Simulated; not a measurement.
## O on the Te site (O_Te) in an ideal free-standing model of monolayer Te3 (tellurene, P-3m1, three atoms per primitive cell)

Level of theory: PBE, PAW (plane waves to 420 eV). Cell and caveats: 27-site cell; 3×3×1 Γ-centred k-points; start: the Te(1) site (six-fold coordinated, in the middle plane of the layer); no spin–orbit coupling; energies good to tenths of an eV.

Neighbours after relaxation, in Å: of the O atom: Te 2.02, Te 2.02, Te 3.39.

Formation energies E_f are those of the neutral cell. Chemical conditions: impurity bounded by its compound with the host (Δμ(Te) = 0.092 eV, Δμ(O) = -1.51 eV, bounded by TeO2 (P2_12_12_1); only phases computed here count, gases as isolated molecules at 0 K). Δμ(Te) is positive because it is set by the free-standing layer, which is less stable than trigonal Te. Reference phases: O: O2 molecule in a box, Te: trigonal Te.

In at least one state atoms left their starting sites on relaxation (a large move, or an atom on the emptied site), so the name describes the start.

| charge | moment (μB) | point group | largest move off a lattice site (Å) | E_f, impurity bounded by its compound with the host (eV) |
|---|---|---|---|---|
| 0 | not spin-polarised | C1 | 2.08 | 2.08 |

Point groups are those of the whole cell at tolerances of 0.03 and 0.1 Å ("near" where only the looser one holds); none is given for unsettled states.

All states together cost very roughly 110 core-minutes.
